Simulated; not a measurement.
Response to strain in ZnSnAs2

Base system: ZnSnAs₂ in the chalcopyrite structure (space group I-42d, No. 122; a = 5.839 Å, c = 11.737 Å). Axes: x, y, z lie along a, b, c of the conventional cell.

Strains are applied to the cell and any free atomic positions relax.

The values are results of PBEsol (PAW, no SOC), not measurements.

Notes on the quantities. energy relative to the base: free energy F; pressure: mean of the normal stresses, compression positive.

```csv
change,shortest interatomic distance,energy relative to the base,pressure
base,2.449 Å,0 meV/atom,0.0 GPa
uniaxial strain ε_zz = +0.75 %,2.456 Å,+0.4 meV/atom,-0.5 GPa
uniaxial strain ε_zz = +1.50 %,2.462 Å,+1.6 meV/atom,-0.9 GPa
uniaxial strain ε_zz = +2.25 %,2.469 Å,+3.6 meV/atom,-1.3 GPa
uniaxial strain ε_zz = +3.00 %,(withheld),(withheld),(withheld)
```

**Question.** Complete the table.

**Answer.** 
- uniaxial strain ε_zz = +3.00 %, shortest interatomic distance: 2.476 Å
- uniaxial strain ε_zz = +3.00 %, energy relative to the base: +6.3 meV/atom
- uniaxial strain ε_zz = +3.00 %, pressure: -1.7 GPa

The mesh was chosen for an insulator and is coarse for the gapless case. No phonon test of stability was made. The final runs are not spin-polarised.
